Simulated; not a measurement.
Input:

```yaml
crystal:
  lattice:
    - [-0.06329, 2.45302, 2.45302]
    - [2.45302, -0.06329, 2.45302]
    - [2.38974, 2.38974, 0.00000]
  atoms:
    - { symbol: N, position: [0.00000, 0.00000, 0.00000] }
    - { symbol: Y, position: [0.50000, 0.50000, 0.50000] }
```

No spin polarisation.

Level of theory: Kohn–Sham DFT with the PBE functional, run with PAW and 420 eV plane waves, no spin-orbit coupling, earlier PAW set. Γ-centred 12×12×12 mesh, Fermi–Dirac width 0.05 eV.

Question: Predict the smallest direct gap, pressure and band gap.

Answer: 
- Smallest direct gap = 0.44 eV
- Pressure (mean of the normal stresses, compression positive) = 0.03 GPa
- Band gap = 0.07 eV

The cells carry an imposed strain or load. Whether these cells are dynamically stable was not tested. The cell was made from YN in the rock salt structure (space group Fm-3m, No. 225) by this change: tensor shear ε_xy = −2.58 %. A zero or small gap of YN can be the functional's error rather than a property of the material.
